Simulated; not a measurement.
Base system: PbF$_{2}$ in the fluorite structure (space group Fm-3m, No. 225; a = 6.001 Å). Axes: x, y, z lie along the cube axes.

Level of theory: PBE (PAW; 420 eV plane waves; spin-orbit coupling left out).

Strains are applied to the cell and any free atomic positions relax; under biaxial strain the out-of-plane vector relaxes too.

One change was made to it. Results:

The band gap falls by 0.07 eV, from 4.42 eV to 4.35 eV; the pressure (mean of the normal stresses, compression positive) goes from zero to 1.07 GPa; the smallest direct gap falls by 0.04 eV to 4.52 eV; the energy rises by 2.7 meV/atom.

### Question
Name the change that was made.
A. biaxial strain +2.50 %, plane normal [001], relaxed out of plane
B. biaxial strain −1.50 %, plane normal [001], relaxed out of plane
C. biaxial strain −0.50 %, plane normal [001], relaxed out of plane

### Answer
B, biaxial strain −1.50 %, plane normal [001], relaxed out of plane. For comparison, the band gap in the other runs: biaxial strain +2.50 %, plane normal [001], relaxed out of plane gives 4.25 eV; biaxial strain −0.50 %, plane normal [001], relaxed out of plane gives 4.40 eV.

With Pb present, leaving out spin-orbit coupling can change the band edges. Whether these cells are dynamically stable was not tested.
